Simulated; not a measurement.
**K3Sb: response to strain**

The reference is K$_{3}$Sb (space group P6_3/mmc, No. 194; a = 6.0148 Å, c = 10.6768 Å). Axes: x lies along a and z along c of the hexagonal cell.

Strains are applied to the cell and any free atomic positions relax; under biaxial strain the out-of-plane vector relaxes too.

All numbers come from PBEsol, PAW, 420 eV (without spin-orbit coupling).

| biaxial strain, plane normal [001], relaxed out of plane (%) | out-of-plane strain (%) |
|---|---|
| -3 | 0.94 |
| -2.25 | 0.68 |
| -1.5 | ? |
| -0.75 | 0.21 |
| 0 | 0.00 |

Q: Fit ε⊥ = −νε + γε² (strains in %) to the rows shown and predict the withheld row.

A: Least squares on the printed values gives ν = 0.27 (the biaxial Poisson response) and γ = 0.015 (largest residual 0.00 %); this predicts 0.44 %, and the run gives 0.44 %, in agreement.

Stability against distortions was not tested.
